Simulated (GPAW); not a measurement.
# One base run on Co₆Ge₆Li (P6/mmm, 13 atoms in the cell) and variants with one or two settings moved

```cif
data_Co6Ge6Li
_chemical_formula_sum 'Co6 Ge6 Li1'
_space_group_name_H-M_alt 'P 1'
_space_group_IT_number 1
_cell_length_a 5.04800
_cell_length_b 5.04800
_cell_length_c 7.72900
_cell_angle_alpha 90.000
_cell_angle_beta 90.000
_cell_angle_gamma 120.000
loop_
_space_group_symop_operation_xyz
  'x, y, z'
loop_
_atom_site_label
_atom_site_type_symbol
_atom_site_fract_x
_atom_site_fract_y
_atom_site_fract_z
_atom_site_occupancy
Co1 Co 0.50000 0.00000 0.24980 1
Co2 Co 0.50000 0.50000 0.24980 1
Co3 Co 0.00000 0.50000 0.24980 1
Co4 Co 0.00000 0.50000 0.75020 1
Co5 Co 0.50000 0.50000 0.75020 1
Co6 Co 0.50000 0.00000 0.75020 1
Ge1 Ge 0.00000 0.00000 0.33430 1
Ge2 Ge 0.00000 0.00000 0.66570 1
Ge3 Ge 0.33333 0.66667 0.50000 1
Ge4 Ge 0.66667 0.33333 0.50000 1
Li1 Li 0.00000 0.00000 0.00000 1
Ge5 Ge 0.33333 0.66667 0.00000 1
Ge6 Ge 0.66667 0.33333 0.00000 1
```
Moments meant for the start (each program seeds them in its own way; μB, in the order of the atoms Co Co Co Co Co Co Ge Ge Ge Ge Li Ge Ge): 3.0 3.0 3.0 3.0 3.0 3.0 0.0 0.0 0.0 0.0 0.0 0.0 0.0.

Base run A: PBEsol, GPAW PAW datasets PBEsol (made by gpaw-setup) (GPAW), self-consistent single point.

Its settings: spinpol = true; mode = pw; ecut = 800 eV; xc = PBEsol; kpts = 5 5 3; mesh shift (steps) = 0 0 0; occupations.name = marzari-vanderbilt; occupations.width = 0.272 eV; nbands = -21; convergence.forces = 0.001 eV/Å; symmetry.symmorphic = false; symmetry.tolerance = 0.0005; maxiter = 150.

The starting cell comes from a database of published, mostly measured structures (it also holds non-ambient and calculated ones), without a prior relaxation at this level. The moments shrank to a small part of their start, a low-spin state that need not be the lowest. In the base run, with a pressure of about -7 GPa the cell is away from its equilibrium volume at this level.

ΔF is the free energy per atom less that of run A. 

Runs B, C sample the zone with one or two k-points, far too few for so small a cell.

```json
[
 {"run": "A", "kpts": "5 5 3", "ΔF (meV/atom)": "0.00", "pressure (GPa)": "-7.36", "largest force (eV/Å)": "0.250", "size of the net moment (μB/atom)": "0.08", "k-points": "10"},
 {"run": "B", "kpts": "1 1 1", "ΔF (meV/atom)": "457.3", "pressure (GPa)": "-4.24", "largest force (eV/Å)": "3.005", "size of the net moment (μB/atom)": "0.26", "k-points": "1"},
 {"run": "C", "kpts": "2 2 1", "ΔF (meV/atom)": "-52.3", "pressure (GPa)": "-8.56", "largest force (eV/Å)": "0.360", "size of the net moment (μB/atom)": "0.16", "k-points": "2"}
]
```

Run C against A: The free energy falls by 52.3 meV/atom, the pressure goes from -7.36 to -8.56 GPa, the largest force goes from 0.250 to 0.360 eV/Å and the size of the net moment goes from 0.08 to 0.16 μB/atom.

Run B against A: The free energy rises by 457 meV/atom, the pressure goes from -7.36 to -4.24 GPa, the largest force goes from 0.250 to 3.005 eV/Å and the size of the net moment goes from 0.08 to 0.26 μB/atom.
